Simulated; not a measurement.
## BeAlNO (model structure, started from the AlSiCN type, P3m1, No. 156, 4 atoms in the cell): smallest direct gap on the k points sampled by level of theory

No measured value is used here.

```json
[
 {"level (code)": "LDA", "value (eV)": "4.45"},
 {"level (code)": "PBE", "value (eV)": "4.49"},
 {"level (code)": "PBEsol", "value (eV)": "(withheld)"},
 {"level (code)": "r²SCAN", "value (eV)": "5.16"},
 {"level (code)": "G0W0@PBEsol", "value (eV)": "6.67 ± 0.005"}
]
```

Task: Complete the blanks.

Result: 
- PBEsol, value (eV): 4.38

Computed values are for a static lattice.  A ± on a computed value is a rough bar: the spread of its extrapolation, a floor set from checks against published values, or a statistical error. Values are at the PBEsol cell. Cutoffs differ between the levels. The program's density-functional and Hartree–Fock values are scalar-relativistic unless marked +SOC, with PAW data made under PBE.

A model structure was made by putting elements into a prototype or built by hand; it is no filed structure, need not be a known phase, and can be a saddle point held by its symmetry.
